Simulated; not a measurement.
The reference is GeS in the GeS type structure (space group Pnma, No. 62; a = 10.6609 Å, b = 3.6812 Å, c = 4.3557 Å; layered, stacked along the Cartesian x axis). Axes: x, y, z lie along a, b, c of the conventional cell.

All numbers come from PBE-D3(BJ) (PAW, no SOC).

Strains are applied to the cell and any free atomic positions relax; under biaxial strain the out-of-plane vector relaxes too.

One change was made to it. Results:

The band gap shrinks by 0.02 eV to 1.22 eV; the pressure (mean of the normal stresses, compression positive) goes from zero to -0.11 GPa.

Task: Name the change that was made.
(A) biaxial strain +0.22 %, plane normal [001], relaxed out of plane
(B) isotropic strain +2.07 %
(C) strain tensor (xx, yy, zz, yz, xz, xy) = (+0.88, +0.79, −0.57, +0.83, +0.47, +1.48) %

Result: A, biaxial strain +0.22 %, plane normal [001], relaxed out of plane. For comparison, the pressure in the other runs: isotropic strain +2.07 % gives -2.80 GPa; strain tensor (xx, yy, zz, yz, xz, xy) = (+0.88, +0.79, −0.57, +0.83, +0.47, +1.48) % gives -0.62 GPa.

No phonon test of stability was made. The program warned that a D3 coordination switch lies within reach, so dispersion energies are less smooth here.
